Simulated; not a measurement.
**Li on the 1x1 (0001) surface of hcp Ti, one in a 1x1 cell, started at the site 'bridge Ti-Ti (span 2.9 Å)'**

Computed with PBE (plane waves to 420 eV, PAW).

Model: 5-atom slab, 6.8 Å thick at the start under the adsorbate (thin: gaps and levels are the slab's own), 12x12x1 mesh, Fermi-Dirac 0.1 eV, dipole correction, 2 atoms held, the rest relaxed; symmetry of the start imposed; no spin, no spin-orbit, no U, no dispersion correction. At the end it is bonded to 3 Ti. In PBE it is, or lies within 0.03 eV of, the lowest of the starts that converged.

```yaml
adsorption energy against an atom of bcc Li: -0.42 eV
work_function_of_the_top_face: 3.22 eV
change_of_the_work_function: -1.17 eV
change_of_the_step_from_the_bottom_to_the_top_vacuum_level_against_the_clean_slab: -1.16 eV
energy_released_by_relaxation: 0.065 eV
height of the binding atom over the mean of the host atoms within 0.3 Å of the top one: 2.398 Å
nearest_host_atoms_of_the_binding_atom: three Ti at 2.94 Å
largest_move_of_a_host_atom: 0.04 Å
note: in the relaxation the adsorbate left its starting site by 0.8 Å
cost: very roughly 60 core-seconds
```

A negative adsorption energy means that the adsorbate is more stable on the surface than in its reference.
